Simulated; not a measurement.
Zincblende (3C) SiC under load (space group Imm2), the program with PBEsol with spin-orbit coupling, rigid bands. Condition of this run: uniaxial stress along [110] of -2 GPa (compression positive) (the target of the relaxation). Band gap 1.20 eV, N_c = 7.24e18 cm⁻³ and N_v = 9.16e19 cm⁻³ at 300 K, conductivity masses along x (a = (0.00, 2.18, 2.17) Å; b = (2.18, 0.00, 2.17) Å; c = (2.19, 2.19, 0.00) Å) of 0.259 mₑ (electrons) and 0.693 mₑ (holes). Take k_BT = 0.02585 eV.

**Question.** What built-in voltage has an abrupt junction with N_A = 1e17 and N_D = 1e18 cm⁻³, all dopants ionised?

**Answer.** V_bi = E_g/e − (k_BT/e) ln(N_c N_v/(N_A N_D)) = 1.20 − 0.02585 × 8.80 = 0.97 V, for the computed gap.

**Question.** A film of it is 8 nm thick, with its normal along x. Estimate the confinement energies in an infinite well.

**Answer.** ħ²π²/(2m t²) = 0.376 eV·nm²/(m/mₑ × t²) gives 22.7 meV for electrons and 8.48 meV for holes, so the gap would widen to about 1.23 eV. Finite barriers and nonparabolic bands lower this, and with several valleys or bands the heaviest mass along the normal sets the lowest level, not this average.

**Question.** What thermal injection velocity √(2k_BT/πm) limits a ballistic channel along x?

**Answer.** 1.06e7 cm/s for electrons and 6.46e6 cm/s for holes, a ratio of √(m_h/m_e) = 1.64, for dilute carriers.

Rigid bands with the computed gap; masses take one relaxation time for all states.
